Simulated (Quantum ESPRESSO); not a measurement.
Worked example: self-consistent single point of a WS2 bilayer with vacuum along c (P-3m1, 6 atoms in the cell) in Quantum ESPRESSO.

Computed with PBEsol+U, PseudoDojo standard norm-conserving (PBESOL) pseudopotentials (plane waves; Quantum ESPRESSO 7.5).

```
WS2
1.0
    3.18321     0.00000     0.00000
   -1.59160     2.75674     0.00000
    0.00000     0.00000    23.66876
W S
2 4
Direct
  0.33333   0.66667   0.63732
  0.66667   0.33333   0.36268
  0.33333   0.66667   0.29682
  0.66667   0.33333   0.70318
  0.66667   0.33333   0.57144
  0.33333   0.66667   0.42856
```

Reference input (self-consistent single point, DFT, PBEsol, plane waves, PseudoDojo standard norm-conserving (PBESOL) pseudopotentials): ecutwfc = 75 Ry; occupations = smearing; smearing = fermi-dirac; degauss = 0.00147 Ry; potentials = {W: W.upf, S: S.upf}; K_POINTS = automatic 6 6 1 0 0 0; conv_thr = 1e-09 Ry. This run's input differs from it in these lines:

```diff
@@ -34,2 +34,4 @@
 6 6 1  0 0 0
+HUBBARD {ortho-atomic}
+U W-5d 2
```

The program printed (abridged):

```
     Self-consistent Calculation

     iteration #  1     ecut=    75.00 Ry     beta= 0.70

     =================== HUBBARD OCCUPATIONS ===================
     ------------------------ ATOM    1 ------------------------
     Tr[ns(  1)] =   4.71540
     eigenvalues:
       0.416  0.416  0.492  0.492  0.541
     ------------------------ ATOM    2 ------------------------
     Tr[ns(  2)] =   4.71540
     eigenvalues:
       0.416  0.416  0.492  0.492  0.541

     Number of occupied Hubbard levels =    9.4308

     Threshold (ethr) on eigenvalues was too large:
     Diagonalizing with lowered threshold

   [... lines left out ...]

     negative rho (up, down):  9.036E-07 0.000E+00

     total energy              =    -391.42032905 Ry
     estimated scf accuracy    <       0.27178718 Ry

     iteration #  3     ecut=    75.00 Ry     beta= 0.70

     negative rho (up, down):  2.658E-07 0.000E+00

     total energy              =    -391.47298554 Ry
     estimated scf accuracy    <       0.09901511 Ry

   [... 12 blocks of this kind left out ...]

     iteration # 16     ecut=    75.00 Ry     beta= 0.70

     total energy              =    -391.49079873 Ry
     estimated scf accuracy    <          1.4E-09 Ry

     iteration # 17     ecut=    75.00 Ry     beta= 0.70
     End of self-consistent calculation

     =================== HUBBARD OCCUPATIONS ===================
     ------------------------ ATOM    1 ------------------------
     Tr[ns(  1)] =   4.96572
     eigenvalues:
       0.450  0.450  0.510  0.510  0.562
     ------------------------ ATOM    2 ------------------------
     Tr[ns(  2)] =   4.96572
     eigenvalues:
       0.450  0.450  0.510  0.510  0.562

     Number of occupied Hubbard levels =    9.9314

     the Fermi energy is     3.9806 ev

!    total energy              =    -391.49079873 Ry
     estimated scf accuracy    <          3.6E-11 Ry
     smearing contrib. (-TS)   =      -0.00000000 Ry
     internal energy E=F+TS    =    -391.49079873 Ry

     Hubbard energy            =       0.36483254 Ry

     convergence has been achieved in  17 iterations

   [... lines left out ...]

     Total force =     0.006675     Total SCF correction =     0.000043

          total   stress  (Ry/bohr**3)                   (kbar)     P=      -14.49
  -0.00012968   0.00000000   0.00000000          -19.08        0.00        0.00
   0.00000000  -0.00012968   0.00000000            0.00      -19.08        0.00
   0.00000000   0.00000000  -0.00003605            0.00        0.00       -5.30

   JOB DONE.
```

The run converged in 17 iterations. Against the reference run the pressure moves little (-1.50 to -1.45 GPa), the largest force goes from 0.106 to 0.096 eV/Å and the gap on the mesh goes from 1.451 to 1.417 eV. The pressure is averaged over a cell that is largely vacuum, so its size depends on the vacuum chosen and it isn't a bulk pressure.

The starting cell comes from a database of computed structures (which also holds hypothetical and non-ambient phases and stackings), without a prior relaxation at this level. Spin-orbit coupling is off. Spin polarisation is off. The U value is a test value.

Cost on one core of a shared machine: roughly 4 min.
